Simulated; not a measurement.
Start of a relaxation of (CdSe)6/(LiBr)6 rock salt (001) superlattice on BaO (CdSe held in this type, which need not be the stable form):

```xyz
24
Lattice="3.9412 0.0000 0.0000 0.0000 3.9412 0.0000 0.0000 0.0000 33.6450" Properties=species:S:1:pos:R:3 pbc="T T T"
Cd     0.0000     0.0000     0.0000
Se     1.9706     1.9706     0.0000
Cd     1.9706     1.9706     2.9051
Se     0.0000     0.0000     2.9051
Cd     0.0000     0.0000     5.8102
Se     1.9706     1.9706     5.8102
Cd     1.9706     1.9706     8.7153
Se     0.0000     0.0000     8.7153
Cd     0.0000     0.0000    11.6204
Se     1.9706     1.9706    11.6204
Cd     1.9706     1.9706    14.5254
Se     0.0000     0.0000    14.5254
Li     0.0000     0.0000    17.3292
Br     1.9706     1.9706    17.3292
Li     1.9706     1.9706    20.0316
Br     0.0000     0.0000    20.0316
Li     0.0000     0.0000    22.7340
Br     1.9706     1.9706    22.7340
Li     1.9706     1.9706    25.4364
Br     0.0000     0.0000    25.4364
Li     0.0000     0.0000    28.1388
Br     1.9706     1.9706    28.1388
Li     1.9706     1.9706    30.8412
Br     0.0000     0.0000    30.8412
```

The numbers are results of PBE (plane waves to 420 eV, PAW), not measurements. Spin–orbit coupling is left out. Its k-point mesh 8×8×1, Fermi–Dirac width 0.01 eV.

Held fixed: cell quantities a, b, angles; free forces relaxed under 0.02 eV/Å.

Q: What does it relax into, and how much energy is released?

A: The energy falls by 0.149 eV, and the end has space group P4/nmm, which the start had and the run cannot lower.

```xyz
24
Lattice="3.9412 0.0000 0.0000 0.0000 3.9412 0.0000 0.0000 0.0000 34.2468" Properties=species:S:1:pos:R:3 pbc="T T T"
Cd     0.0000     0.0000     0.1720
Se     1.9706     1.9706    -0.0101
Cd     1.9706     1.9706     2.9070
Se     0.0000     0.0000     3.0118
Cd     0.0000     0.0000     5.9786
Se     1.9706     1.9706     5.8955
Cd     1.9706     1.9706     8.8066
Se     0.0000     0.0000     8.8898
Cd     0.0000     0.0000    11.8783
Se     1.9706     1.9706    11.7735
Cd     1.9706     1.9706    14.6133
Se     0.0000     0.0000    14.7953
Li     0.0000     0.0000    17.6427
Br     1.9706     1.9706    17.6974
Li     1.9706     1.9706    20.4415
Br     0.0000     0.0000    20.4163
Li     0.0000     0.0000    23.1415
Br     1.9706     1.9706    23.1536
Li     1.9706     1.9706    25.8906
Br     0.0000     0.0000    25.8785
Li     0.0000     0.0000    28.5906
Br     1.9706     1.9706    28.6158
Li     1.9706     1.9706    31.3894
Br     0.0000     0.0000    31.3347
```
